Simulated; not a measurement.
## Dielectric constant ε0 (ions relaxed) of ZrSiO₄ (I4₁/amd, No. 141) at several levels of theory

No measured value is used here.

```
level (code)          value  cell (Å³/atom)
---------------  ----------  --------------
LDA           12.1           10.65
PBE           13.6           11.19
PBEsol  (withheld)           10.90
r²SCAN        12.4           10.95
```

What belongs in the gaps?


- PBEsol, value: 12.8

For crystals that are not cubic the mean over three axes is given.  Each level is taken at its own relaxed cell. Cutoffs and k meshes differ between the levels. The program's density-functional and Hartree–Fock values are scalar-relativistic unless marked +SOC, with PAW data made under PBE.
